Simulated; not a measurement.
A computed series for Si: element substitutions

The parent structure is Si in the diamond structure (space group Fd-3m, No. 227).

```yaml
crystal:
  lattice:
    - [0.00000, 2.73515, 2.73515]
    - [2.73515, 0.00000, 2.73515]
    - [2.73515, 2.73515, 0.00000]
  atoms:
    - { symbol: Si, position: [0.50000, 0.50000, 0.50000] }
    - { symbol: Si, position: [0.75000, 0.75000, 0.75000] }
```

Each row replaces one element on all its sites; cell and atoms are relaxed.

All numbers come from PBE (plane waves to 420 eV, PAW, scalar-relativistic without spin-orbit coupling).

| change | shortest interatomic distance | density |
|---|---|---|
| base | 2.369 Å | 2.28 g/cm³ |
| Si → S | 2.507 Å | 2.19 g/cm³ |
| Si → Ti | 2.459 Å | 3.47 g/cm³ |
| Si → Ge | 2.495 Å | 5.05 g/cm³ |
| Si → Mg | 2.975 Å | 1.00 g/cm³ |

Whether these cells are dynamically stable was not tested. As relaxed here, S, Ti and Mg are hypothetical phases, not in the database extracts checked. The final runs are not spin-polarised. Ti has a high density of states at the Fermi level and may be magnetic at this level.

The program is a first-principles code.
